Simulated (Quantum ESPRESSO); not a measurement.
Worked example: self-consistent single point of LaLuAl₄ (F-43m, 6 atoms in the cell) in Quantum ESPRESSO.

Method: PBEsol, PseudoDojo standard norm-conserving (PBESOL) pseudopotentials (plane waves; Quantum ESPRESSO).

```
LaLuAl4
1.0
   -3.98605     0.00000     3.98605
    0.00000     3.98605     3.98605
   -3.98605     3.98605     0.00000
La Lu Al
1 1 4
Cartesian
 -5.97907   5.97907   5.97907
  0.00000   0.00000   0.00000
 -2.98858   2.98858   2.98858
 -4.98352   2.98858   4.98352
 -4.98352   4.98352   2.98858
 -2.98858   4.98352   4.98352
```

Reference input (self-consistent single point, DFT, PBEsol, plane waves, PseudoDojo standard norm-conserving (PBESOL) pseudopotentials): ecutwfc = 110 Ry; occupations = smearing; smearing = marzari-vanderbilt; degauss = 0.0099958 Ry; potentials = {La: La.upf, Lu: Lu.upf, Al: Al.upf}; K_POINTS = automatic 5 5 5 0 0 0; conv_thr = 1e-11 Ry; mixing_beta = 0.5. This run's input differs from it in these lines:

```diff
@@ -17,2 +17,3 @@
  degauss = 0.0099958
+ nbnd = 24
 /
```

Log, with long lists cut:

```
     Self-consistent Calculation

     iteration #  1     ecut=   110.00 Ry     beta= 0.50

     Threshold (ethr) on eigenvalues was too large:
     Diagonalizing with lowered threshold

     total energy              =    -581.82697421 Ry
     estimated scf accuracy    <       0.13807826 Ry

     iteration #  2     ecut=   110.00 Ry     beta= 0.50

     total energy              =    -581.86744763 Ry
     estimated scf accuracy    <       0.03971035 Ry

     iteration #  3     ecut=   110.00 Ry     beta= 0.50

     total energy              =    -581.87370453 Ry
     estimated scf accuracy    <       0.00333689 Ry

   [... 22 blocks of this kind left out ...]

     iteration # 26     ecut=   110.00 Ry     beta= 0.50
     c_bands:  2 eigenvalues not converged
     c_bands:  1 eigenvalues not converged

     total energy              =    -581.87820983 Ry
     estimated scf accuracy    <          1.0E-10 Ry

     iteration # 27     ecut=   110.00 Ry     beta= 0.50
     c_bands:  1 eigenvalues not converged
     End of self-consistent calculation

     the Fermi energy is    11.5827 ev

!    total energy              =    -581.87820983 Ry
     estimated scf accuracy    <          4.5E-12 Ry
     smearing contrib. (-TS)   =       0.00000000 Ry
     internal energy E=F+TS    =    -581.87820983 Ry

     convergence has been achieved in  27 iterations

     Forces acting on atoms (cartesian axes, Ry/au):

     atom    1 type  1   force =     0.00000000    0.00000000    0.00000000
     atom    2 type  2   force =     0.00000000    0.00000000   -0.00000000
     atom    3 type  3   force =     0.00023076   -0.00023076   -0.00023076
     atom    4 type  3   force =    -0.00023076   -0.00023076    0.00023076
     atom    5 type  3   force =    -0.00023076    0.00023076   -0.00023076
     atom    6 type  3   force =     0.00023076    0.00023076    0.00023076

     Total force =     0.000799     Total SCF correction =     0.000001

          total   stress  (Ry/bohr**3)                   (kbar)     P=      -23.13
  -0.00015720  -0.00000000  -0.00000000          -23.13       -0.00       -0.00
  -0.00000000  -0.00015720   0.00000000           -0.00      -23.13        0.00
  -0.00000000   0.00000000  -0.00015720           -0.00        0.00      -23.13

   JOB DONE.
```

The run converged in 27 iterations, but to a wrong state for this metal: 24 bands just hold the 48 electrons, so every band is forced full at every k-point, the smearing has no effect (-TS is zero) and the printed Fermi energy has no meaning. The reference run has 29 bands, which allows partial occupations. Against the reference run the free energy goes up by 48.1 meV/atom, the pressure goes from -2.44 to -2.31 GPa and the forces on the Al atoms reverse direction, though their size hardly changes (0.009 to 0.010 eV/Å). These shifts come from the missing empty bands.

The starting cell comes from a database of computed structures (which also holds hypothetical and non-ambient phases and stackings), without a prior relaxation at this level. Spin-orbit coupling is off.

Cost on one core of a shared machine: roughly 8 min.
